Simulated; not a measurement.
## MgSe, element substitutions

Base system: MgSe in the rock salt structure (space group Fm-3m, No. 225; a = 5.449 Å).

Each row replaces one element on all its sites; cell and atoms are relaxed.

Levels (PAW, earlier PAW set): PBEsol (420 eV, no spin-orbit coupling); r2SCAN (500 eV, no SOC); PBEsol+SOC (420 eV, with spin-orbit coupling).

Band gaps by level, all at the geometries relaxed with PBEsol:

```tsv
case	PBEsol	r2SCAN	PBEsol+SOC
base	1.78 eV	2.51 eV	1.64 eV
Se → C	zero	zero	zero
Se → Br	zero	zero	zero
```

Single points use the geometry relaxed with PBEsol. The spin-orbit shifts are approximate. Stability against distortions was not tested. As relaxed here, MgC and MgBr are hypothetical phases, not in the database extracts checked. The runs without spin-orbit coupling are not spin-polarised. An odd electron count without spin: MgBr.
